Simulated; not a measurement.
## MgB2 (0 0 1) on rock-salt MgO (1 1 1) (film strained to the substrate, started from cuts of the bulks and a machine-learned relaxation; slabs Mg6O5 and Mg2B6, which can lie off the formulas)

A periodic stack without vacuum, MgB2 (0 0 1) on rock-salt MgO (1 1 1) (film strained to the substrate, started from cuts of the bulks and a machine-learned relaxation; slabs Mg6O5 and Mg2B6, which can lie off the formulas): substrate slab Mg6O5, film Mg2B6, surface cells [[0, -1], [1, -1]] and [[0, 1], [-1, 0]], film strained by -2.2 and -2.2 %, outermost planes Mg/Mg and B/B as cut, which need not be the usual terminations and can put a slab off its formula.

The start was prepared with a machine-learned potential, and the result is one local minimum, with the in-plane cell held and forces under 0.04 eV/Å; the film can end far from its bulk form.

Computed with PBE (plane waves to 420 eV, PAW). Scalar-relativistic, without spin–orbit coupling; the runs are not spin-polarised; PBE gaps are too small against experiment. Its k-point mesh 12×12×1, Fermi–Dirac width 0.05 eV.

```
Quantity                                                                                   Value
-------------------------------------------------------------------------------  ---------------
interface area                                                                            7.8 Å²
period                                                                                   22.99 Å
heights between the nearest atoms of the two slabs at the two interfaces         1.77 and 1.77 Å
B–Mg contacts across the interfaces within 1.22 times the sum of covalent radii  12, mean 2.49 Å
hole barrier (PBE)                                                                       3.20 eV
electron barrier (PBE)                                                                   1.26 eV
```

```
CELL_PARAMETERS angstrom
      3.00773    -0.00006    -0.05619
      1.50382     2.60469    -0.11198
     -1.07322    -0.11956    23.03137
ATOMIC_POSITIONS crystal
  Mg 0.60418 0.03990 0.03614
  Mg 0.97346 0.40952 0.14431
  Mg 0.34256 0.77724 0.25115
  Mg 0.71155 0.14486 0.35800
  Mg 0.08035 0.51272 0.46483
  Mg 0.44888 0.88281 0.57300
  O  0.28892 0.72540 0.09107
  O  0.65802 0.09339 0.19773
  O  0.02708 0.46105 0.30458
  O  0.39597 0.82876 0.41142
  O  0.76474 0.19686 0.51808
  Mg 0.50074 0.93547 0.72796
  B  0.80819 0.24226 0.65082
  B  0.14116 0.57520 0.64984
  Mg 0.55193 0.98757 0.88119
  B  0.85962 0.29469 0.80423
  B  0.19302 0.62835 0.80492
  B  0.91174 0.34756 0.95932
  B  0.24460 0.68079 0.95832
```
